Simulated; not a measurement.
Cell and atoms of liquid or glassy (it is in mid-quench) B$_{38}$N$_{32}$: The frame is taken from the quench, at a set temperature of 2755 K (mean kinetic temperature of the ramp that ends there 2997 K), run with the CHGNet potential and a short-range wall. N atoms were pushed apart under 1.9 Å during the dynamics, to hinder bonds among them. The volume is set by the preparation, not predicted. It is a model cell: composition and starting density were chosen by hand, and all elements were melted together. Formal charges leave 18 electrons over. Levels lie close to the Fermi energy in this frame, and no moments were tried. The stretch lasted under a few ps.

```
B19N16
1.0
    8.98421     0.00000     0.00000
    0.00000     8.98421     0.00000
    0.00000     0.00000     8.98421
B N
38 32
Direct
  0.28981   0.54886   0.52897
  0.84090   0.98843   0.55951
  0.46968   0.37140   0.38215
  0.04426   0.92518   0.25963
  0.00190   0.62761   0.25199
  0.69610   0.18033   0.65682
  0.08812   0.10874   0.47794
  0.76314   0.18261   0.04229
  0.14322   0.71543   0.66793
  0.94385   0.49321   0.04402
  0.18677   0.61513   0.96052
  0.55358   0.93509   0.79014
  0.74263   0.75705   0.46015
  0.31097   0.90671   0.56863
  0.24042   0.25424   0.67511
  0.99584   0.25967   0.90161
  0.31279   0.01229   0.10667
  0.23343   0.15565   0.92252
  0.76912   0.37326   0.23566
  0.39381   0.72786   0.12965
  0.69584   0.34743   0.56884
  0.75677   0.73049   0.91312
  0.99404   0.19839   0.23167
  0.25630   0.26944   0.25413
  0.18818   0.76514   0.40382
  0.53833   0.19486   0.17715
  0.98162   0.25729   0.60400
  0.46909   0.79477   0.41159
  0.58287   0.03186   0.57483
  0.34177   0.74437   0.85086
  0.91666   0.76122   0.04154
  0.54645   0.89967   0.05910
  0.89329   0.99180   0.97484
  0.62484   0.64430   0.23644
  0.73611   0.53406   0.63200
  0.02395   0.47006   0.25686
  0.83207   0.49443   0.77782
  0.87468   0.83981   0.71528
  0.60929   0.13667   0.05278
  0.34579   0.75942   0.32597
  0.13769   0.36589   0.25371
  0.88244   0.14730   0.95632
  0.27306   0.15234   0.06109
  0.72671   0.51405   0.20357
  0.85479   0.25054   0.18535
  0.40884   0.24380   0.26516
  0.33902   0.47648   0.41813
  0.64013   0.05011   0.72261
  0.13236   0.27215   0.51279
  0.41937   0.90622   0.14037
  0.95765   0.43344   0.90050
  0.84406   0.83629   0.55312
  0.85545   0.40719   0.63308
  0.95153   0.89215   0.12025
  0.20229   0.64347   0.78924
  0.04652   0.75096   0.31250
  0.44806   0.82079   0.73819
  0.93386   0.10120   0.59906
  0.47234   0.95854   0.49119
  0.31639   0.69264   0.99616
  0.15165   0.94317   0.55536
  0.72676   0.58718   0.79015
  0.58907   0.37475   0.47221
  0.08830   0.07618   0.31206
  0.16045   0.25727   0.81235
  0.55243   0.70626   0.13228
  0.78998   0.86036   0.85496
  0.17024   0.66074   0.52389
  0.01327   0.64817   0.05263
  0.60812   0.72918   0.39048
```

Method: PBE, scalar-relativistic without spin-orbit coupling (plane waves to 420 eV, PAW). Sampling: the zone centre alone; Fermi-Dirac width 0.1 eV; no spin polarisation. One k-point is coarse where levels lie close to the Fermi energy, as here: forces can move by some tenths of an eV/Å on a denser mesh.

### Question
What static pressure (without the ions' kinetic part) does the frame have on this sampling and cutoff?

### Answer
-0.36 GPa

### Question
Which atoms bear the largest forces, and how large is the r.m.s. force component?

### Answer
B37 (13.00 eV/Å along [0.75, -0.58, 0.33]), N56 (9.54 eV/Å along [0.31, 0.91, 0.27]), B34 (7.31 eV/Å along [0.61, -0.53, 0.59]), N66 (7.30 eV/Å along [-0.21, 0.28, -0.94]), N67 (7.15 eV/Å along [0.39, 0.83, -0.41]), N54 (7.12 eV/Å along [-0.20, 0.83, -0.53]), B36 (7.01 eV/Å along [0.26, -0.91, -0.32]), N42 (7.01 eV/Å along [0.66, 0.02, -0.75]). The r.m.s. component is 2.63 eV/Å.
